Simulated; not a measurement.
**PBE against r2SCAN: Ge, biaxial strain +1.04 %, plane normal [001], relaxed out of plane**

Start from Ge in the diamond structure (space group Fd-3m, No. 227; a = 5.762 Å). Axes: x, y, z lie along the cube axes.

(Cell as relaxed with PBE.)

Levels (PAW, earlier PAW set): PBE (420 eV, without spin-orbit coupling); r2SCAN (500 eV, no SOC).

Each level relaxes its own structure.

| base | PBE | r2SCAN |
|---|---|---|
| volume per atom | 23.92 Å³ | 22.82 Å³ |
| lattice parameter a | 5.762 Å | 5.673 Å |
| band gap | zero | 0.37 eV |

It is then changed as follows: biaxial strain +1.04 %, plane normal [001], relaxed out of plane (Cartesian); in-plane vectors clamped, the third vector and the atoms free.

```tsv
quantity	PBE	r2SCAN
band gap	zero	(withheld)
energy relative to the base (free energy F)	+1.8 meV/atom	(withheld)
pressure (mean of the normal stresses, compression positive)	-0.8 GPa	(withheld)
volume per atom	24.23 Å³	(withheld)
```

Problem. Predict the r2SCAN column.

Solution. 
- band gap, r2SCAN: 0.14 eV
- energy relative to the base (free energy F), r2SCAN: +2.1 meV/atom
- pressure (mean of the normal stresses, compression positive), r2SCAN: -0.9 GPa
- volume per atom, r2SCAN: 23.13 Å³

They disagree on the band gap; PBE's pressure lies 0.17 GPa above r2SCAN's; PBE's volume per atom lies 1.10 Å³ above r2SCAN's (4.8 %). Neither level is exact; r2SCAN is the comparison here, not a measurement.

Stability against distortions was not tested. A zero or small gap of Ge and Ge under biaxial strain +1.04 %, plane normal [001], relaxed out of plane can be the functional's error rather than a property of the material.
